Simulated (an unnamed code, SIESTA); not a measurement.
# One structure in several programs: LaC₂ (P1, 3 atoms in the cell)

Self-consistent single point, at a second geometry (atoms moved at random). First geometry:

```yaml
crystal:
  lattice:
    - [-1.97717, 1.97717, 3.28824]
    - [1.97717, -1.97717, 3.28824]
    - [1.97717, 1.97717, -3.28824]
  atoms:
    - { symbol: La, position: [0.00000, 0.00000, 0.00000] }
    - { symbol: C, position: [0.40186, 0.40186, 0.00000] }
    - { symbol: C, position: [0.59814, 0.59814, 0.00000] }
```

Second geometry:
```xyz
3
Lattice="-1.9772 1.9772 3.2882 1.9772 -1.9772 3.2882 1.9772 1.9772 -3.2882" Properties=species:S:1:pos:R:3 pbc="T T T"
La    -0.0357     0.0284     0.0160
C      0.0424    -0.0007     2.6139
C     -0.0067    -0.0278     3.9466
```

Shared settings, as the unnamed code writes them: kpoints.mp_grid.grid = 14 14 14; scf.occupations.method = fermi_dirac; scf.occupations.width = 0.0073 Ry. Potentials and cutoffs stand in the table.

```json
[
 {"code": "unnamed code", "model": "PBEsol, PAW files made with PBE", "ΔF from the first geometry (meV/atom)": "19.9", "pressure (GPa)": "-5.84", "largest force (eV/Å)": "2.181", "cutoff": "default"},
 {"code": "SIESTA", "model": "GGA PBEsol, numerical atomic orbitals DZP, PseudoDojo PBEsol standard norm-conserving potentials (rewritten from UPF to PSML)", "ΔF from the first geometry (meV/atom)": "-1.0", "pressure (GPa)": "-2.00", "largest force (eV/Å)": "0.932", "cutoff": "grid 350 Ry"}
]
```

Size of the force on each atom (eV/Å): Sizes of forces hide their directions.

```
code      La1     C2     C3
------  -----  -----  -----
unnamed  0.403  2.181  1.973
SIESTA  0.485  0.932  0.680
```

The spread over the programs that give each value: ΔF from the first geometry within 20.9 meV/atom; pressure within 3.84 GPa; largest force within 1.249 eV/Å.

SIESTA uses small atom-centred bases, whose incompleteness enters pressures, forces and empty levels differently from a plane-wave cutoff. The unnamed code's pressure is given at a fixed set of plane waves, as the other plane-wave codes print theirs; with its correction for the finite basis it is -5.72 GPa.

The starting cell comes from a database of computed structures (which also holds hypothetical and non-ambient phases and stackings), without a prior relaxation at this level. Its lattice was rescaled by a random factor within 2.5 % of one. For this run, on top of that: atoms moved at random.

Keys are those of the unnamed code.
